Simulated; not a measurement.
(MgO)6/(ZnO)6 rock salt (001) superlattice on MgO +1.0% (ZnO held in this type, which need not be the stable form), space group P4/nmm.

The geometry comes from a PBE relaxation.

```yaml
crystal:
  lattice:
    - [3.03784, 0.00000, 0.00000]
    - [0.00000, 3.03784, 0.00000]
    - [0.00000, 0.00000, 25.78501]
  atoms:
    - { symbol: Mg, position: [0.00000, 0.00000, 0.99942] }
    - { symbol: O, position: [0.50000, 0.50000, 0.00042] }
    - { symbol: Mg, position: [0.50000, 0.50000, 0.08220] }
    - { symbol: O, position: [0.00000, 0.00000, 0.08202] }
    - { symbol: Mg, position: [0.00000, 0.00000, 0.16403] }
    - { symbol: O, position: [0.50000, 0.50000, 0.16408] }
    - { symbol: Mg, position: [0.50000, 0.50000, 0.24603] }
    - { symbol: O, position: [0.00000, 0.00000, 0.24598] }
    - { symbol: Mg, position: [0.00000, 0.00000, 0.32786] }
    - { symbol: O, position: [0.50000, 0.50000, 0.32804] }
    - { symbol: Mg, position: [0.50000, 0.50000, 0.41064] }
    - { symbol: O, position: [0.00000, 0.00000, 0.40964] }
    - { symbol: Zn, position: [0.00000, 0.00000, 0.49360] }
    - { symbol: O, position: [0.50000, 0.50000, 0.49302] }
    - { symbol: Zn, position: [0.50000, 0.50000, 0.57771] }
    - { symbol: O, position: [0.00000, 0.00000, 0.57783] }
    - { symbol: Zn, position: [0.00000, 0.00000, 0.66265] }
    - { symbol: O, position: [0.50000, 0.50000, 0.66259] }
    - { symbol: Zn, position: [0.50000, 0.50000, 0.74741] }
    - { symbol: O, position: [0.00000, 0.00000, 0.74747] }
    - { symbol: Zn, position: [0.00000, 0.00000, 0.83235] }
    - { symbol: O, position: [0.50000, 0.50000, 0.83223] }
    - { symbol: Zn, position: [0.50000, 0.50000, 0.91645] }
    - { symbol: O, position: [0.00000, 0.00000, 0.91704] }
```

Computed with HSE06 (plane waves to 420 eV, PAW). No spin–orbit coupling. Its k-point mesh 6×6×1, Fermi–Dirac width 0.01 eV. HSE06 ran on meshes of its own (6×6×1); its edges and gaps are taken over the mesh and over extra points off it, mostly where PBE has its edges.

Task: List the levels next to the gap at (0.000, -0.500, 0.000) of this cell's own (folded) zone, from the top of the valence band (the table ends after a fixed count of bands, which can cut a degenerate set).

Result: 
```json
[
 {"band": "v4", "E − E_v (eV)": "-0.041"},
 {"band": "v3", "E − E_v (eV)": "-0.041"},
 {"band": "v2", "E − E_v (eV)": "0.000"},
 {"band": "v1", "E − E_v (eV)": "0.000"},
 {"band": "c1", "E − E_v (eV)": "7.376"},
 {"band": "c2", "E − E_v (eV)": "7.376"},
 {"band": "c3", "E − E_v (eV)": "7.911"},
 {"band": "c4", "E − E_v (eV)": "7.911"}
]
```
